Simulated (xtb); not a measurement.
xtb 6.7.1, GFN2-xTB: Ni(acac)(k2OAc)(tmeda), charge 0, multiplicity 3, 46 atoms. The geometry is a generated start, not checked to be a minimum at this level.

```
Quantity                                                                                                        Value
------------------------  -------------------------------------------------------------------------------------------
method                                                                                                       GFN2-xTB
--acc                                                                                                     1 (default)
--etemp (K)                                                                                             300 (default)
detailed input (--input)  none: ANC optimiser, Lindh (1995) Hessian, microcycle=20, maxdispl=1.0, hlow=0.01 (default)
basis functions                                                                                                   112
valence electrons                                                                                                 122
```

Charge 0 and multiplicity 3 are set for this test and not shown to be the ground state. GFN-xTB has no spin term: --uhf 2 sets the occupations alone.

The structure is relaxed from this start with --opt LEVEL for the levels crude, sloppy, loose, lax, normal, tight, vtight, extreme, once each. Up to the end of the extreme run atoms move by at most 0.82 Å along an axis.

Question: Choose the cheapest level whose final energy lies within 1 meV of that of extreme.

Answer: tight: 80 cycles against 94, ending 0.26 meV above.

```json
[
 {"level": "crude", "cycles": "1", "energy above the extreme run (meV)": "32", "gradient norm (eV/Å)": "0.095"},
 {"level": "sloppy", "cycles": "1", "energy above the extreme run (meV)": "32", "gradient norm (eV/Å)": "0.095"},
 {"level": "loose", "cycles": "1", "energy above the extreme run (meV)": "32", "gradient norm (eV/Å)": "0.095"},
 {"level": "lax", "cycles": "1", "energy above the extreme run (meV)": "32", "gradient norm (eV/Å)": "0.095"},
 {"level": "normal", "cycles": "38", "energy above the extreme run (meV)": "3.4", "gradient norm (eV/Å)": "0.038"},
 {"level": "tight", "cycles": "80", "energy above the extreme run (meV)": "0.26", "gradient norm (eV/Å)": "0.015"},
 {"level": "vtight", "cycles": "94", "energy above the extreme run (meV)": "under 0.01", "gradient norm (eV/Å)": "0.0024"},
 {"level": "extreme", "cycles": "94", "energy above the extreme run (meV)": "—", "gradient norm (eV/Å)": "0.0024"}
]
```
